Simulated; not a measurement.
# CH3 on graphene, one in a 3x3 cell, started at the site 'top C'

Computed with r2SCAN, at the PBE geometry (plane waves to 500 eV, PAW).

Set-up: 22 atoms; mesh 4x4x1; 0.05 eV smearing; dipole correction on; single point; no symmetry held, on the structure that PBE left; spin-polarised, no spin-orbit, no U, no dispersion correction. The program's check for a lower electronic state was not made. At the end it is bonded to C. In PBE it is, or lies within 0.03 eV of, the lowest of the starts that converged; the order may differ at this level.

The adsorption energy against CH4(g) − ½ H2(g) at the same level comes out as 2.09 eV. The change of the step from the bottom to the top vacuum level, against the clean slab comes out as -0.55 eV and the height of the binding atom over the mean plane of the sheet's carbon atoms is 2.04 Å, more than its bond length to the sheet, since the carbon below it is pulled out of the plane. The magnetic moment of the cell is 1.00 μB. The nearest host atoms of the binding atom is C at 1.59 Å, C at 2.46 Å, C at 2.46 Å and the cost is very roughly 10 core-minutes.

A negative adsorption energy means that the adsorbate is more stable on the surface than in its reference.
